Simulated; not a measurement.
Electronic density of states of amorphous Si24O48Cu3, density 2.42 g/cm³, on a 2×2×2 Γ-centred mesh with a Gaussian width of 0.1 eV; energies count from the Fermi level, whose place inside the gap is arbitrary. Cell and mesh are small, so fine structure isn't converged. All values below come from PBE, scalar-relativistic without spin-orbit coupling (plane waves to 420 eV, PAW). Sampling: a 2×2×2 Γ-centred mesh; Fermi-Dirac width 0.02 eV; collinear spin, started from a total moment of 1 μB (at the end a net moment of 1.0 μB). In the spin-polarised cell the level spacing at the Fermi energy can part levels of unlike spin. At PBE the levels at both edges of the gap are isolated and nearly flat across the mesh, as localised states are. Above the lone empty level near 0.3 eV, the next empty levels lie 2.6 eV over the filled edge at the zone centre; neither spacing is the gap of the silica host.

The cell was made by melting and quenching with the CHGNet potential and then relaxed with DFT. O atoms were pushed apart under 1.9 Å during the dynamics, to hinder bonds among them. The hot cell started wider than the set density and was brought back towards it in steps. It is the lowest in DFT energy of 2 quenches. It is a model cell: composition and starting density were chosen by hand, and all elements were melted together. No dispersion term was used. Its density started from a set value of 2.42 and ended at 2.42 g/cm³. The quench (nominally 480 K/ps over its main leg) was far faster than any real one, so the model tends to hold more defects than a real film. A cell of this size samples the disorder only roughly. The volume was held where the preparation left it, at a PBE pressure of 0.8 GPa. Stress components on the final sampling reach 2.1 GPa.

```
E - EF (eV)  states/(eV atom)
-----------  ----------------
-12.00                   0.06
-11.90                   0.08
-11.80                   0.14
-11.70                   0.14
-11.60                   0.14
-11.50                   0.14
-11.40                   0.16
-11.30                   0.15
-11.20                   0.17
-11.10                   0.20
-11.00                   0.20
-10.90                   0.17
-10.80                   0.16
-10.70                   0.17
-10.60                   0.15
-10.50                   0.18
-10.40                   0.17
-10.30                   0.19
-10.20                   0.23
-10.10                   0.19
-10.00                   0.17
-9.90                    0.21
-9.80                    0.19
-9.70                    0.17
-9.60                    0.21
-9.50                    0.20
-9.40                    0.18
-9.30                    0.20
-9.20                    0.20
-9.10                    0.16
-9.00                    0.18
-8.90                    0.23
-8.80                    0.32
-8.70                    0.35
-8.60                    0.38
-8.50                    0.47
-8.40                    0.55
-8.30                    0.59
-8.20                    0.65
-8.10                    0.59
-8.00                    0.49
-7.90                    0.44
-7.80                    0.44
-7.70                    0.35
-7.60                    0.28
-7.50                    0.39
-7.40                    0.39
-7.30                    0.17
-7.20                    0.09
-7.10                    0.23
-7.00                    0.25
-6.90                    0.19
-6.80                    0.15
-6.70                    0.23
-6.60                    0.24
-6.50                    0.27
-6.40                    0.38
-6.30                    0.43
-6.20                    0.41
-6.10                    0.40
-6.00                    0.46
-5.90                    0.59
-5.80                    0.68
-5.70                    0.66
-5.60                    0.57
-5.50                    0.59
-5.40                    0.69
-5.30                    0.75
-5.20                    0.69
-5.10                    0.72
-5.00                    0.80
-4.90                    0.83
-4.80                    0.87
-4.70                    0.92
-4.60                    0.98
-4.50                    0.98
-4.40                    0.88
-4.30                    0.82
-4.20                    0.79
-4.10                    0.76
-4.00                    0.72
-3.90                    0.70
-3.80                    0.73
-3.70                    0.83
-3.60                    0.85
-3.50                    0.76
-3.40                    0.59
-3.30                    0.48
-3.20                    0.44
-3.10                    0.40
-3.00                    0.28
-2.90                    0.16
-2.80                    0.14
-2.70                    0.17
-2.60                    0.15
-2.50                    0.14
-2.40                    0.06
-2.30                    0.01
-2.20                    0.06
-2.10                    0.14
-2.00                    0.07
-1.90                    0.10
-1.80                    0.20
-1.70                    0.14
-1.60                    0.32
-1.50                    0.54
-1.40                    0.54
-1.30                    0.47
-1.20                    0.49
-1.10                    0.39
-1.00                    0.31
-0.90                    0.20
-0.80                    0.04
-0.70                    0.00
-0.60                    0.00
-0.50                    0.04
-0.40                    0.18
-0.30                    0.16
-0.20                    0.03
-0.10                    0.00
0.00                     0.00
0.10                     0.00
0.20                     0.01
0.30                     0.06
0.40                     0.05
0.50                     0.01
0.60                     0.00
0.70                     0.00
0.80                     0.00
0.90                     0.00
1.00                     0.00
1.10                     0.00
1.20                     0.00
1.30                     0.00
1.40                     0.00
1.50                     0.00
1.60                     0.00
1.70                     0.00
1.80                     0.00
1.90                     0.00
2.00                     0.00
2.10                     0.00
2.20                     0.01
2.30                     0.05
2.40                     0.11
2.50                     0.14
2.60                     0.15
2.70                     0.06
2.80                     0.01
2.90                     0.02
3.00                     0.05
3.10                     0.08
3.20                     0.09
3.30                     0.10
3.40                     0.12
3.50                     0.14
3.60                     0.14
3.70                     0.12
3.80                     0.12
3.90                     0.15
4.00                     0.17
4.10                     0.18
4.20                     0.20
4.30                     0.20
4.40                     0.18
4.50                     0.20
4.60                     0.20
4.70                     0.20
4.80                     0.21
4.90                     0.25
5.00                     0.26
5.10                     0.25
5.20                     0.29
5.30                     0.35
5.40                     0.38
5.50                     0.38
5.60                     0.40
5.70                     0.45
5.80                     0.46
5.90                     0.48
6.00                     0.54
6.10                     0.51
```

The level spacing at the Fermi energy on this mesh is 0.65 eV; the broadening fills part of it in the curve.
